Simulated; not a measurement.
Take Hf in the hcp (Mg type) structure (space group P6_3/mmc, No. 194; a = 3.1982 Å, c = 5.0489 Å; relaxed with 0.1 eV smearing) as the base. Axes: x lies along a and z along c of the hexagonal cell.

Level of theory: DFT with r2SCAN, PAW potentials and a 500 eV plane-wave cutoff, without spin-orbit coupling, earlier PAW set.

Strains are applied to the cell and any free atomic positions relax; under biaxial strain the out-of-plane vector relaxes too.

One change was made to it. Results:

| quantity | base | after |
|---|---|---|
| pressure (mean of the normal stresses, compression positive) | 0.0 GPa | 7.5 GPa |
| shortest interatomic distance | 3.128 Å | 3.053 Å |

**Question.** Which change produced these results?
(A) biaxial strain −0.48 %, plane normal [001], relaxed out of plane
(B) biaxial strain −4.54 %, plane normal [001], relaxed out of plane
(C) uniaxial strain ε_zz = +2.00 %
(D) biaxial strain −0.65 %, plane normal [001], relaxed out of plane

**Answer.** B, biaxial strain −4.54 %, plane normal [001], relaxed out of plane. For comparison, the pressure in the other runs: uniaxial strain ε_zz = +2.00 % gives -2.1 GPa; biaxial strain −0.48 %, plane normal [001], relaxed out of plane gives 0.7 GPa; biaxial strain −0.65 %, plane normal [001], relaxed out of plane gives 1.0 GPa.

Stability against distortions was not tested. The final runs are not spin-polarised.
